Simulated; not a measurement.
Start from Mg$_{2}$Sn (space group Fm-3m, No. 225; a = 6.816 Å).

(Cell as relaxed with PBE.)

Levels (PAW): PBE (420 eV, spin-orbit coupling left out); r2SCAN (500 eV, no spin-orbit coupling).

Each level relaxes its own structure.

```csv
base,PBE,r2SCAN
volume per atom,26.39 Å³,25.76 Å³
lattice parameter a,12.881 bohr,12.778 bohr
band gap,zero,0.20 eV
```

Perturbation: a hydrostatic pressure of 60 GPa.

```json
[
 {"quantity": "lattice parameter a", "PBE": "10.859 bohr", "r2SCAN": "(withheld)"},
 {"quantity": "band gap", "PBE": "zero", "r2SCAN": "(withheld)"}
]
```

**Question.** Predict the r2SCAN column.

**Answer.** 
- lattice parameter a, r2SCAN: 10.859 bohr
- band gap, r2SCAN: zero

The two agree on the lattice parameter a and band gap. Neither level is exact; r2SCAN is the comparison here, not a measurement.

Load acts through the strain it causes; cell and atoms are relaxed under it. Stability against distortions was not tested. No other phases were tried under pressure.
